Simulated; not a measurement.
# YN under a change: uniaxial strain ε_zz = −1.50 %

Take YN in the rock salt structure (space group Fm-3m, No. 225; a = 4.820 Å) as the base. Axes: x, y, z lie along the cube axes.

The change: uniaxial strain ε_zz = −1.50 %, all other strain components held at zero; the atoms relax in the strained cell.

All numbers come from LDA (plane waves to 420 eV, PAW, without spin-orbit coupling). Γ-centred 12×12×12 mesh, Fermi–Dirac width 0.05 eV.

The volume per atom drops by 0.21 Å³, from 14.00 Å³ to 13.79 Å³ and the shortest interatomic distance drops by 0.036 Å to 2.374 Å. The energy grows by 3.9 meV/atom and the pressure (mean of the normal stresses, compression positive) goes from zero to 2.9 GPa. The band gap is still zero and the stress (xx, yy, zz, yz, xz, xy; compression positive) comes out as (1.3, 1.3, 6.2, 0.0, 0.0, 0.0) GPa (rough).

A case with no gap was solved on a k-mesh chosen for an insulator, which is coarse for it. Without a gap, meshes like the base's 12×12×12 leave anisotropic stresses uncertain by several tenths of a GPa, and small strain energies with them. No phonon test of stability was made. The final runs are not spin-polarised. Gaps under 0.05 eV, about the width of the smearing, are given as zero. The zero or small gap of YN can change with the level of theory.

The program is a first-principles code.
